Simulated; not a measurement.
A computed series for SnTe: response to strain

Consider SnTe in the rock salt structure (space group Fm-3m, No. 225; a = 6.3697 Å).

Strains are applied to the cell and any free atomic positions relax.

The values are results of r2SCAN (plane waves to 500 eV, PAW, no spin-orbit coupling), not measurements.

Candidates:
(a) isotropic strain +1.00 %
(b) isotropic strain +2.50 %
(c) isotropic strain +1.50 %
(d) isotropic strain +3.00 %
(e) isotropic strain +0.50 %

Notes on the quantities. energy relative to the base: free energy F.

Problem. Order them by energy relative to the base, highest first.

Solution. (d) isotropic strain +3.00 % (+33 meV/atom), (b) isotropic strain +2.50 % (+23 meV/atom), (c) isotropic strain +1.50 % (+8.5 meV/atom), (a) isotropic strain +1.00 % (+3.9 meV/atom), (e) isotropic strain +0.50 % (+1.0 meV/atom)

Stability against distortions was not tested.

The program is a quantum-chemistry and plane-wave code.
